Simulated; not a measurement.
# RuO2, response to strain

Base system: RuO₂ in the rutile structure (space group P4_2/mnm, No. 136).

```
CELL_PARAMETERS angstrom
      4.52339     0.00000     0.00000
      0.00000     4.52339     0.00000
      0.00000     0.00000     3.11902
ATOMIC_POSITIONS crystal
  Ru 0.50000 0.50000 0.50000
  Ru 0.00000 0.00000 0.00000
  O  0.80567 0.80567 0.50000
  O  0.30567 0.69433 0.00000
  O  0.69433 0.30567 0.00000
  O  0.19433 0.19433 0.50000
```

Cartesian axes are those of the cell as printed.

Strains are applied to the cell and any free atomic positions relax; under biaxial strain the out-of-plane vector relaxes too; under stress the whole cell relaxes.

The values are results of PBE (plane waves to 420 eV, PAW, scalar-relativistic without spin-orbit coupling), not measurements.

Notes on the quantities. pressure: mean of the normal stresses, compression positive.

```tsv
change	volume per atom	pressure
base	10.64 Å³	0.0 GPa
biaxial strain −4.28 %, plane normal [001], relaxed out of plane	10.04 Å³	13.7 GPa
biaxial strain −0.71 %, plane normal [001], relaxed out of plane	10.54 Å³	1.9 GPa
biaxial strain +0.87 %, plane normal [001], relaxed out of plane	10.75 Å³	-2.2 GPa
biaxial strain +2.37 %, plane normal [001], relaxed out of plane	10.95 Å³	-5.5 GPa
isotropic strain −1.91 %	10.04 Å³	17.3 GPa
isotropic strain −1.08 %	10.30 Å³	[?]
isotropic strain +1.26 %	11.04 Å³	-8.9 GPa
uniaxial stress, 0.5 GPa compression along z	10.63 Å³	–
```

**Question.** Some entries are withheld; estimate them.

**Answer.** 
- isotropic strain −1.08 %, pressure: 9.2 GPa

Without a gap, meshes like the base's 10×10×15 leave anisotropic stresses uncertain by several tenths of a GPa, and small strain energies with them. Stability under load was not tested beyond the relaxation. No Hubbard U is applied, and correlation can decide whether such a compound is a metal. The final runs are not spin-polarised.

The program is a first-principles code.
